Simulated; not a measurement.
# Point defect C interstitial started as a split pair with C in diamond

Method: PBE, PAW (plane waves to 420 eV). Cell: 216 sites, 3×3×3 repeats of a cell of 8 atoms; final energies on a 2×2×2 shifted mesh. Site at the start: split with C along <100>. Charged cells carry a point-charge image correction with potential alignment at far atoms. Dielectric constants: PBE linear response of the host. Host gap at this level: 4.13 eV. These values are not converged in cell size to better than tenths of an eV. PBE underestimates the host's gap, which shifts levels and can delocalise carriers. Spin–orbit coupling is left out. Each state is the lowest found from its start. The neutral singlet was run only as a closed shell, which puts it too high: experiment finds a singlet ground state for the neutral <100> split interstitial, with the triplet slightly above. The order of the neutral spin states here is thus not reliable.

Formation energies E_f are given with the Fermi level at the valence-band maximum. Chemical conditions: host crystal and elements as references (Δμ(C) = 0.14 eV; only phases computed here count, gases as isolated molecules at 0 K). Reference phases: C: graphite.

The name describes the start; the neighbours show where the atoms ended.

Charges with a result: +1, 0, −1. Others weren't obtained, and one of them could lie lower, also by skipping a charge.

| charge | moment (μB) | point group | largest move off a lattice site (Å) | neighbours of the last C atom of the defect at the end (Å) | image correction with alignment (eV) | E_f, host crystal and elements as references (eV) | above the lowest spin state (eV) |
|---|---|---|---|---|---|---|---|
| +1 | 1.0 | D2 | 0.22 | C 1.29, C 1.42, C 1.42 | 0.38 | 10.41 | 0.00 |
| 0 | 2.0 | D2d | 0.23 | C 1.30, C 1.41, C 1.41 | 0.00 | 11.18 | 0.00 |
| 0 | not spin-polarised | D2 | 0.24 | C 1.28, C 1.41, C 1.41 | 0.00 | 11.48 | 0.30 |
| −1 | 1.0 | near D2d | 0.24 | C 1.30, C 1.41, C 1.41 | 0.23 | 14.45 | 0.00 |

Point groups are those of the whole cell at tolerances of 0.03 and 0.1 Å ("near" where only the looser one holds); none is given for unsettled states.

No other site or start that was run ended lower by more than 0.1 eV.

Transition levels above the valence-band maximum: ε(+1/0) = 0.77 eV; ε(0/−1) = 3.28 eV. On the lower envelope of the bound states, inside the gap: (+1/0) at 0.77 eV; (0/−1) at 3.28 eV.
